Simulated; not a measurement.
Starting structure for a constructed model of the (0001) surface of hcp Ru, a pseudomorphic layer of Cu in the other hollow (bottom of the slab: a bare face, its two planes held).

```
CELL_PARAMETERS angstrom
      2.72140     0.00000     0.00000
     -1.36070     2.35680     0.00000
      0.00000     0.00000    29.50000
ATOMIC_POSITIONS crystal
  Ru 0.66667 0.33333 0.27678
  Ru 0.33333 0.66667 0.34954
  Ru 0.66667 0.33333 0.42230
  Ru 0.33333 0.66667 0.49507
  Ru 0.66667 0.33333 0.56783
  Ru 0.33333 0.66667 0.64060
  Cu 0.00000 0.00000 0.72322
```

These are PBE (plane waves to 420 eV, PAW) values and carry that method's errors.

Set-up: 7 atoms, 13.2 Å thick at the start with caps and adatoms (thin: gaps and levels are the slab's own); mesh 16x16x1; 0.1 eV smearing; dipole correction on; 2 atoms held, the rest relaxed; held to the start's symmetry, so lower structures may exist; no spin, no spin-orbit, no U. Held atoms (counted from 1): 1, 2.

Question: Which atoms move most when this structure relaxes, how far, and what energy is gained?

Answer: the energy falls by 0.18 eV. In PBE it lies 0.03 eV a 1x1 cell over the lowest computed structure of the same composition (a pseudomorphic layer of Cu in the host's stacking). Moves over a fifth of the largest (Å, atoms counted from 1):

| atom | Δx | Δy | Δz |
|---|---|---|---|
| Cu7 | 0.00 | 0.00 | -0.35 |

Path of the relaxation:

| step | E − E_final (eV) | largest force component (eV/Å) |
|---|---|---|
| 1 | 0.182 | 0.870 |
| 2 | 0.022 | 0.304 |
| 3 | 0.001 | 0.076 |
| 4 | 0.000 | 0.010 |
